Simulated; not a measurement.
Functionals compared on a constructed model of the (0001) surface of wurtzite AlN, Al-terminated, 2x2 N adatom at H3 (bottom of the slab: 3 H on 4 bottom sites), in the program (plane waves, PAW). The structure was relaxed with PBE; the other rows are single points on it. Cutoff 420 eV (500 eV for r2SCAN).

Model: 44-atom slab, 12.6 Å thick at the start with caps and adatoms (thin: gaps and levels are the slab's own), 4x4x1 mesh, Fermi-Dirac 0.025 eV, dipole correction, 8 atoms held, the rest relaxed; symmetry of the start imposed; no spin, no spin-orbit, no U. It is one candidate, not shown to be the stable structure of the face. These notes are the PBE run's.

```json
[
 {"functional": "PBE", "gap of the slab on its k-mesh (eV)": "0.67", "highest filled level below the top vacuum level (eV)": "5.64", "rough cost of the single point": "–"},
 {"functional": "r2SCAN", "gap of the slab on its k-mesh (eV)": "?", "highest filled level below the top vacuum level (eV)": "?", "rough cost of the single point": "around 4 core-minutes (rough)"}
]
```

Question: What belongs in the gaps?

Answer: 
- r2SCAN, gap of the slab on its k-mesh (eV): 1.17
- r2SCAN, highest filled level below the top vacuum level (eV): 5.86

The program is a first-principles code.
